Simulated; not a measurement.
## Mg, response to strain

Base system: Mg in the hcp (Mg type) structure (space group P6_3/mmc, No. 194; a = 3.175 Å, c = 5.163 Å; relaxed with 0.1 eV smearing). Axes: x lies along a and z along c of the hexagonal cell.

Strains are applied to the cell and any free atomic positions relax.

All numbers come from plane-wave PAW DFT at the PBEsol level (unnamed code 420 eV), spin-orbit coupling left out.

Candidates:
(a) uniaxial strain ε_xx = +2.00 %
(b) uniaxial strain ε_xx = −1.50 %
(c) uniaxial strain ε_xx = +0.50 %

Notes on the quantities. energy relative to the base: free energy F.

**Question.** Order them by energy relative to the base, lowest first.

**Answer.** (c) uniaxial strain ε_xx = +0.50 % (+0.1 meV/atom), (b) uniaxial strain ε_xx = −1.50 % (+1.1 meV/atom), (a) uniaxial strain ε_xx = +2.00 % (+1.8 meV/atom)

Whether these cells are dynamically stable was not tested.
